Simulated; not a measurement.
The parent structure is PbSe in the rock salt structure (space group Fm-3m, No. 225; a = 6.102 Å). Axes: x, y, z lie along the cube axes.

Level of theory: DFT with PBEsol, PAW potentials and a 420 eV plane-wave cutoff, no spin-orbit coupling.

Now apply this change: a pure shear with ε_xy = ε_yx = 0.0114, atoms relaxed at fixed cell.

Predict the stress tensor and what it implies for the stiffness.

Stress of the strained cell less that of the base (GPa, compression positive):
```
   0.00   -0.40    0.00
  -0.40    0.00    0.00
   0.00    0.00   -0.01
```

Then −Δσ/γ with γ = 2ε = 0.0228 gives relaxed-ion elastic constants: C66 ≈ 17 GPa.

No phonon test of stability was made.
